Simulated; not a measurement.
Results of PBE0 (PAW) for Ag2S (within 0.1 Å of Cmcm, No. 63, 12 atoms in the cell; start mp-1102900).

Settings: plane-wave cutoff 460 eV, 6×4×4 k mesh (along the axes of the cell as run), Fermi–Dirac smearing 0.01 eV, no spin polarisation, scalar-relativistic PAW data made under PBE.

Cell (relaxed with PBEsol):

```
CELL_PARAMETERS angstrom
      4.17094     0.00000     0.21032
      0.00000     7.20915     0.00000
     -3.55319     0.00000     7.55806
ATOMIC_POSITIONS crystal
  Ag 0.00052 0.00001 0.75028
  Ag 0.99948 0.99999 0.24972
  Ag 0.99948 0.50001 0.74972
  Ag 0.00052 0.49999 0.25028
  Ag 0.39339 0.25000 0.55341
  Ag 0.60661 0.75000 0.44659
  Ag 0.60661 0.75000 0.94659
  Ag 0.39339 0.25000 0.05341
  S  0.77315 0.25005 0.86345
  S  0.22685 0.74995 0.13655
  S  0.22685 0.75005 0.63655
  S  0.77315 0.24995 0.36345
```

Problem. What does this level give for the band gap?

Solution. 
* **band gap**: 2.80 eV (on the SCF k mesh)

Note: cell and atoms aren't relaxed at this level (pressure 4.7 GPa).

Spin–orbit coupling is not included.

The computed numbers hold no vibrational or temperature effects.

A start named mp-… is a Materials Project structure, which need not be a measured phase.

The program is a code for electronic structure.
